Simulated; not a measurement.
# A computed series for CdSiP2: carrier doping

Base system: CdSiP₂ in the chalcopyrite structure (space group I-42d, No. 122).

```
CdSiP2
1.0
   -2.86195     2.86195     5.29123
    2.86195    -2.86195     5.29123
    2.86195     2.86195    -5.29123
Cd Si P
2 2 4
Direct
  0.75000   0.25000   0.50000
  0.00000   0.00000   0.00000
  0.25000   0.75000   0.50000
  0.50000   0.50000   0.00000
  0.17057   0.12500   0.54557
  0.57943   0.62500   0.45443
  0.37500   0.82943   0.95443
  0.87500   0.42057   0.04557
```

Carriers are added with a uniform background; the cell is held fixed and the atoms relax within it, so the gaps include their response; the Fermi–Dirac width is that of 300 K.

Levels (PAW): PBE (420 eV, no spin-orbit coupling); PBEsol (420 eV, scalar-relativistic without spin-orbit coupling).

The base cell above is that of PBE; each level relaxes its own structures.

```csv
case,"gap between the host's bands, PBE","gap between the host's bands, PBEsol"
electrons 2.0×10^21 cm⁻³,1.38 eV,1.22 eV
electrons 3.0×10^21 cm⁻³,1.36 eV,1.20 eV
electrons 1.0×10^22 cm⁻³,1.25 eV,1.12 eV
holes 2.0×10^21 cm⁻³,1.47 eV,1.28 eV
holes 3.0×10^21 cm⁻³,1.50 eV,1.31 eV
holes 1.0×10^22 cm⁻³,1.69 eV,1.47 eV
```

PBE lies above PBEsol in every row, by roughly 0.1 eV to 0.2 eV. They put the cases in the same order.

Carriers are added with a uniform compensating background; total energy and stress of such cells depend on the potential's zero and are not compared; many-body gap narrowing is missing at this level. Stability against distortions was not tested.
